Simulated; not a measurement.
## A computed series for ZrO2: carrier doping

Start from ZrO$_{2}$ in the fluorite structure (space group Fm-3m, No. 225; a = 5.116 Å).

Carriers are added at fixed cell with a uniform background; the Fermi–Dirac width is that of 300 K. All runs are non-spin-polarised, so a magnetic state of the holes in the O 2p bands was not tried.

Level of theory: PBE (PAW, spin-orbit coupling left out), earlier PAW set.

Notes on the quantities. Fermi level from band edge: Fermi level relative to the doped band's edge (positive inside the band; to 0.05 eV).

```
change                    Fermi level from band edge  gap between the host's bands
------------------------  --------------------------  ----------------------------
undoped                                            –                       3.32 eV
electrons 3.0×10^21 cm⁻³                    +0.35 eV                       3.39 eV
electrons 5.0×10^21 cm⁻³                    +0.40 eV                       3.42 eV
electrons 7.0×10^21 cm⁻³                    +0.45 eV                       3.46 eV
electrons 2.0×10^22 cm⁻³                    +0.50 eV                       3.66 eV
holes 3.0×10^21 cm⁻³                        +0.25 eV                       3.43 eV
holes 5.0×10^21 cm⁻³                        +0.30 eV                       3.51 eV
holes 7.0×10^21 cm⁻³                        +0.40 eV                    (withheld)
holes 2.0×10^22 cm⁻³                        +0.55 eV                       4.05 eV
```

**Question.** What belongs in the blanks?

**Answer.** 
- holes 7.0×10^21 cm⁻³, gap between the host's bands: 3.58 eV

Charged cell with a jellium background: band edges are those of the host's band count, energies are not comparable with the neutral cell, and many-body gap narrowing is missing. Whether these cells are dynamically stable was not tested. This is not the structure that ZrO2 has at room temperature and ambient pressure.
